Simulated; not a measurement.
Input and output of a self-consistent single point for WO₂F (C2/c, 8 atoms in the cell) (unnamed code).

Computed with LDA (PW92), PAW files made with PBE (plane waves; the unnamed code).

```
CELL_PARAMETERS angstrom
      4.83957    -2.67728     0.00000
      4.83957     2.67728     0.00000
     -2.96845     0.00000     4.46549
ATOMIC_POSITIONS crystal
  W  0.50000 0.00000 0.00000
  W  0.00000 0.50000 0.50000
  O  0.24749 0.23951 0.73953
  O  0.75251 0.76049 0.26047
  O  0.76049 0.75251 0.76047
  O  0.23951 0.24749 0.23953
  F  0.26793 0.73207 0.75000
  F  0.73207 0.26793 0.25000
```

Reference input (self-consistent single point, DFT, PBEsol, plane waves, PAW files made with PBE): kpoints.mp_grid.grid = 4 4 4; hamiltonian.xc = pbesol; hamiltonian.pseudopotentials = {kind: paw} (the program's default PAW files); scf.occupations.method = gaussian; scf.occupations.width = 0.136 eV. This run's input differs from it in these lines:

Unnamed-code input:
```diff
@@ -17,3 +17,3 @@
 hamiltonian:
-  xc: pbesol
+  xc: lda
   pseudopotentials: { paw: { folder: ./paw }, kind: paw }
```

Log, with long lists cut:

```
SCF iter   1: F=—  HF=-24079.138704 eV  |F-HF|=—  |Δ(HF+E_count)|=         —  Δρ=1.57e-1  dr2=3.10e1  ethr=3.10e-3  ⟨swp⟩=4.9  Hψ=3629  notcnv=0
all-band conjugate gradients solve this SCF's bands
preconditioner: auto → LDOS
SCF iter   2: F=—  HF=-24074.646546 eV  |F-HF|=—  |Δ(HF+E_count)|=    4.49e0  Δρ=1.29e-1  dr2=1.01e1  ethr=3.10e-3  ⟨swp⟩=4.0  Hψ=2773  notcnv=0  defer=37
   [... lines left out ...]
SCF iter   5: F=—  HF=-24072.003972 eV  |F-HF|=—  |Δ(HF+E_count)|=   4.73e-5  Δρ=2.42e-3  dr2=4.26e-3  ethr=9.57e-6  ⟨swp⟩=2.0  Hψ=1543  notcnv=0  defer=40
SCF iter   6: F=—  HF=-24072.002823 eV  |F-HF|=—  |Δ(HF+E_count)|=   1.15e-3  Δρ=2.67e-4  dr2=5.22e-5  ethr=6.45e-6  ⟨swp⟩=2.0  Hψ=1425  notcnv=0  defer=40
SCF iter   7: F=—  HF=-24072.002816 eV  |F-HF|=—  |Δ(HF+E_count)|=   7.35e-6  Δρ=3.37e-5  dr2=6.43e-7  ethr=7.90e-8  ⟨swp⟩=2.0  Hψ=1515  notcnv=0  defer=40
SCF iter   8: F=-24072.002816 eV  HF=-24072.002816 eV  |F-HF|=1.04e-8  |Δ(HF+E_count)|=   7.35e-8  Δρ=3.94e-6  dr2=1.70e-8  ethr=1.52e-10  ⟨swp⟩=11.5  Hψ=4635  notcnv=0
SCF 1 converged in 8 iterations: F = -24072.002816 eV  dr2 = 1.70e-8
Free energy (F): -24072.002816 eV
Internal energy: -24071.986108 eV  (E = F + TS)
E sigma→0 (E₀):  -24071.994462 eV
Entropy (-TS):   -0.016708 eV (-2.088 meV/atom)
Fermi energy:    7.393012 eV
--- Forces (eV/Å), atoms counted from 1 ---
  atom   1  W      0.00000000     0.00000000     0.00000000
  atom   2  W      0.00000000     0.00000000     0.00000000
  atom   3  O      0.03811669     0.01774054     0.04552615
  atom   4  O     -0.03811669    -0.01774054    -0.04552615
  atom   5  O     -0.03811669     0.01774054    -0.04552615
  atom   6  O      0.03811669    -0.01774054     0.04552615
  atom   7  F      0.00000000     0.09051034     0.00000000
  atom   8  F      0.00000000    -0.09051034     0.00000000
--- Stress (GPa, compression-positive) ---
       -6.797929       0.000000      -0.789535
        0.000000      -5.589530       0.000000
       -0.789535       0.000000      -6.215786
  P = ⅓ Tr σ = -6.2011 GPa (-62.011 kbar)
  The stress holds the Pulay correction. Without it, at fixed plane waves, as pw.x and ABINIT print it: P = -6.7311 GPa
```

The run converged in 8 iterations. Against the reference run the pressure goes from -1.80 to -6.20 GPa and the largest force goes from 0.063 to 0.091 eV/Å.

The starting cell comes from a database of computed structures (which also holds hypothetical and non-ambient phases and stackings), without a prior relaxation at this level. Spin-orbit coupling is off. Spin polarisation is off. With a pressure of about -6 GPa the cell is away from its equilibrium volume at this level. The unnamed code's pressure includes its estimate of the finite-basis (Pulay) stress. Without the estimate this run gives -6.73 GPa.
